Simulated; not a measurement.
```yaml
crystal:
  lattice:
    - [4.35952, 0.00000, 0.00000]
    - [-2.17976, 3.77546, 0.00000]
    - [0.00000, 0.00000, 7.17169]
  atoms:
    - { symbol: Zn, position: [0.33333, 0.66667, 0.00059] }
    - { symbol: Zn, position: [0.66667, 0.33333, 0.50059] }
    - { symbol: Te, position: [0.33333, 0.66667, 0.37441] }
    - { symbol: Te, position: [0.66667, 0.33333, 0.87441] }
```

Relaxed-ion tensors in this frame from DFT at the PBE level. Proper piezoelectric stress tensor e (C/m²):

```
 0.00   0.00   0.00   0.00   0.05   0.00
 0.00   0.00   0.00   0.05   0.00   0.00
 0.05   0.05  -0.21   0.00   0.00   0.00
```

Stiffness C (GPa):

```
74.6  31.1  21.9   0.0   0.0   0.0
31.1  74.6  21.9   0.0   0.0   0.0
21.9  21.9  87.9   0.0   0.0   0.0
 0.0   0.0   0.0  18.3   0.0   0.0
 0.0   0.0   0.0   0.0  18.3   0.0
 0.0   0.0   0.0   0.0   0.0  21.8
```

The cell is a database entry relaxed within its symmetry; it need not be the phase found at ambient conditions. Spin-orbit coupling is not included.

Question: Obtain the piezoelectric strain tensor d.

Answer: d = e S with S = C⁻¹, in pC/N:

```
 0.0   0.0   0.0   0.0   2.7   0.0
 0.0   0.0   0.0   2.7   0.0   0.0
 1.1   1.1  -2.9   0.0   0.0   0.0
```
Away from Γ the polar cell without biaxial strain shows no imaginary mode on a 2×2×2 mesh.
